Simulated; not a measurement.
This concerns the energy of configuration A over configuration B. The value is E(A) − E(B).

Cell A: a stack of composition WSi17H8O38 on the in-plane vectors of W (bcc, Im-3m) (110), but not a cut of that crystal, 64 atoms, rectangular cell of 9.55 × 9.00 Å (86.0 Å²), symmetry P1 within 0.02 Å, 12.0 Å thick under 17 Å of vacuum, so it may be strained; planes from bottom to top: SiH4O4 | Si7O15 | Si4O7 | WSi5H2O11 | HO | H, its two faces unlike (dipole correction applied); a model cell; spin state with PBE: run without spin, k-point mesh 4×4×1.
```yaml
crystal:
  lattice:
    - [9.55111, 0.00000, 0.00000]
    - [0.00000, 9.00487, 0.00000]
    - [0.00000, 0.00000, 28.87375]
  atoms:
    - { symbol: O, position: [0.93671, 0.78676, 0.37126] }
    - { symbol: O, position: [0.45646, 0.83177, 0.39204] }
    - { symbol: O, position: [0.20438, 0.91012, 0.52623] }
    - { symbol: O, position: [0.22608, 0.77176, 0.60841] }
    - { symbol: O, position: [0.68310, 0.70155, 0.55786] }
    - { symbol: O, position: [0.74651, 0.31841, 0.55640] }
    - { symbol: O, position: [0.54893, 0.77610, 0.47818] }
    - { symbol: O, position: [0.70140, 0.70807, 0.40970] }
    - { symbol: O, position: [0.07513, 0.08546, 0.59201] }
    - { symbol: O, position: [0.92201, 0.46944, 0.50148] }
    - { symbol: O, position: [0.01640, 0.19620, 0.41640] }
    - { symbol: O, position: [0.43768, 0.55763, 0.42754] }
    - { symbol: O, position: [0.49695, 0.42862, 0.58089] }
    - { symbol: O, position: [0.98132, 0.35286, 0.62187] }
    - { symbol: O, position: [0.16294, 0.53313, 0.45180] }
    - { symbol: O, position: [0.22517, 0.33719, 0.57881] }
    - { symbol: O, position: [0.00996, 0.08629, 0.49907] }
    - { symbol: O, position: [0.15940, 0.21999, 0.33660] }
    - { symbol: O, position: [0.83059, 0.97373, 0.43538] }
    - { symbol: O, position: [0.86375, 0.95194, 0.55886] }
    - { symbol: O, position: [0.43258, 0.15593, 0.55950] }
    - { symbol: O, position: [0.23395, 0.01851, 0.39729] }
    - { symbol: O, position: [0.73187, 0.47418, 0.63483] }
    - { symbol: O, position: [0.63601, 0.50372, 0.49718] }
    - { symbol: O, position: [0.95091, 0.72444, 0.46034] }
    - { symbol: O, position: [0.35964, 0.37896, 0.49943] }
    - { symbol: O, position: [0.78545, 0.24692, 0.46822] }
    - { symbol: O, position: [0.97154, 0.64419, 0.63755] }
    - { symbol: O, position: [0.60521, 0.21084, 0.62971] }
    - { symbol: O, position: [0.39894, 0.67531, 0.54126] }
    - { symbol: O, position: [0.28509, 0.30595, 0.41440] }
    - { symbol: O, position: [0.59647, 0.94158, 0.59043] }
    - { symbol: O, position: [0.39011, 0.01361, 0.64228] }
    - { symbol: O, position: [0.12087, 0.63555, 0.53397] }
    - { symbol: Si, position: [0.11707, 0.25039, 0.61282] }
    - { symbol: Si, position: [0.53314, 0.71381, 0.42532] }
    - { symbol: Si, position: [0.17279, 0.18656, 0.39264] }
    - { symbol: Si, position: [0.90912, 0.12462, 0.45491] }
    - { symbol: Si, position: [0.84900, 0.79833, 0.42064] }
    - { symbol: Si, position: [0.24425, 0.75001, 0.55089] }
    - { symbol: Si, position: [0.89844, 0.48451, 0.64929] }
    - { symbol: Si, position: [0.76974, 0.38786, 0.50447] }
    - { symbol: Si, position: [0.03850, 0.59107, 0.48619] }
    - { symbol: Si, position: [0.31429, 0.44682, 0.44832] }
    - { symbol: Si, position: [0.31977, 0.89802, 0.36468] }
    - { symbol: Si, position: [0.37726, 0.32743, 0.55295] }
    - { symbol: Si, position: [0.64714, 0.36088, 0.60045] }
    - { symbol: Si, position: [0.50569, 0.08203, 0.60594] }
    - { symbol: Si, position: [0.74163, 0.84569, 0.58741] }
    - { symbol: Si, position: [0.04552, 0.97890, 0.54348] }
    - { symbol: Si, position: [0.56224, 0.65753, 0.52080] }
    - { symbol: H, position: [0.87839, 0.77803, 0.34394] }
    - { symbol: H, position: [0.28996, 0.84616, 0.62242] }
    - { symbol: H, position: [0.15695, 0.32332, 0.32735] }
    - { symbol: H, position: [0.32381, 0.08409, 0.65671] }
    - { symbol: O, position: [0.19573, 0.21907, 0.66323] }
    - { symbol: H, position: [0.14528, 0.25029, 0.69069] }
    - { symbol: O, position: [0.91662, 0.45177, 0.70502] }
    - { symbol: H, position: [0.83164, 0.44927, 0.72319] }
    - { symbol: O, position: [0.38539, 0.98183, 0.31921] }
    - { symbol: H, position: [0.32631, 0.06063, 0.30708] }
    - { symbol: O, position: [0.21810, 0.75847, 0.35215] }
    - { symbol: H, position: [0.11808, 0.76892, 0.35947] }
    - { symbol: W, position: [0.97491, 0.84122, 0.61558] }
```

Cell B: a stack of composition WSi17H8O38 on the in-plane vectors of W (bcc, Im-3m) (110), but not a cut of that crystal, 64 atoms, rectangular cell of 9.55 × 9.00 Å (86.0 Å²), symmetry P1 within 0.02 Å, 11.8 Å thick under 17 Å of vacuum, so it may be strained; planes from bottom to top: H | SiH3O4 | Si8O17 | WSi8HO14 | H2O2 | O | H, its two faces unlike (dipole correction applied); a model cell; spin state with PBE: run without spin, k-point mesh 4×4×1.
```
CELL_PARAMETERS angstrom
      9.55111     0.00000     0.00000
      0.00000     9.00487     0.00000
      0.00000     0.00000    28.87375
ATOMIC_POSITIONS crystal
  O  0.93786 0.78348 0.36392
  O  0.46081 0.79204 0.39101
  O  0.14324 0.90577 0.57133
  O  0.19194 0.66572 0.62088
  O  0.80478 0.72969 0.52510
  O  0.75910 0.30269 0.55507
  O  0.55245 0.73653 0.47696
  O  0.71176 0.68432 0.40662
  O  0.04821 0.15921 0.59490
  O  0.95980 0.42832 0.49970
  O  0.03819 0.15618 0.42325
  O  0.46313 0.51540 0.42313
  O  0.50055 0.41774 0.57947
  O  0.97631 0.43454 0.60963
  O  0.19835 0.51221 0.45636
  O  0.22388 0.37430 0.56929
  O  0.00314 0.05650 0.50775
  O  0.15675 0.18743 0.33918
  O  0.84875 0.93693 0.43804
  O  0.85877 0.95536 0.58041
  O  0.40497 0.14644 0.56964
  O  0.25092 0.98679 0.39740
  O  0.70991 0.47206 0.63126
  O  0.68537 0.48880 0.49163
  O  0.97176 0.66984 0.44524
  O  0.39273 0.34310 0.49694
  O  0.79997 0.21447 0.46839
  O  0.87783 0.70541 0.62004
  O  0.61645 0.18783 0.62528
  O  0.36642 0.71966 0.55331
  O  0.29732 0.27603 0.41403
  O  0.50990 0.90475 0.61710
  O  0.37315 0.09599 0.66348
  O  0.10533 0.65642 0.52858
  Si 0.10680 0.32117 0.60722
  Si 0.54550 0.67827 0.42358
  Si 0.18586 0.15307 0.39438
  Si 0.92189 0.08778 0.45870
  Si 0.86203 0.76931 0.41533
  Si 0.19946 0.73586 0.56772
  Si 0.87074 0.53729 0.63945
  Si 0.80094 0.36075 0.50232
  Si 0.05636 0.56789 0.48227
  Si 0.33931 0.41507 0.44711
  Si 0.33161 0.86793 0.36295
  Si 0.37718 0.31759 0.55188
  Si 0.65129 0.33979 0.59687
  Si 0.47470 0.08315 0.61883
  Si 0.78072 0.79136 0.57899
  Si 0.01022 0.01665 0.56255
  Si 0.64559 0.65275 0.51736
  H  0.87781 0.81267 0.33848
  H  0.12320 0.71727 0.63984
  H  0.15116 0.29077 0.33013
  H  0.30541 0.17825 0.66558
  O  0.17995 0.31455 0.65951
  H  0.21183 0.41168 0.66981
  O  0.90935 0.54488 0.69456
  H  0.90891 0.45295 0.71190
  O  0.40737 0.95461 0.31964
  H  0.34661 0.02285 0.30317
  O  0.22248 0.73946 0.34632
  H  0.12241 0.75516 0.35252
  W  0.52733 0.71148 0.59184
```

Computed with an electronic-structure code (plane waves, PAW), the program's default PAW set, cutoff 420 eV, 500 eV for r2SCAN. The structures are at rest with PBE, within the held lattices; other levels are single points on them. Neutral cells; Fermi-Dirac smearing of at most 0.10 eV in the solids, energies taken to zero width. The lattices are those relaxed with PBE or held as stated, so at other levels the solids can be strained, which adds to the spread. Larger cells are relaxed on a coarser mesh till forces fall under 0.03 eV/Å, which some starts already meet. A dispersion term (D3(BJ), or D4 for r2SCAN) was computed beside these levels and is taken off wherever the name lacks it. The PAW files were made for PBE and serve at the other functionals too. Space groups of crystals are read within 0.01 Å. Static lattices, no vibrational contributions. No structure search was made; lower ones may exist. Spin-orbit coupling is left out. Both cells are hydroxylated silica with a single W atom, which may carry a moment; only states without spin were run, so spin-polarised ones may lie lower and shift the difference. No Hubbard U is applied. No correction for cell size.

Q: What value does PBE give?

A: 2.53 eV for A less B, so B lies lower.

Q: What do the other levels give, and how wide is the spread?

A: 
```csv
Method,value (eV),less PBE
r2SCAN,2.89,0.36
```

The levels shown span 0.36 eV, from PBE (2.53) to r2SCAN (2.89).

The program is a quantum-chemistry and plane-wave code.
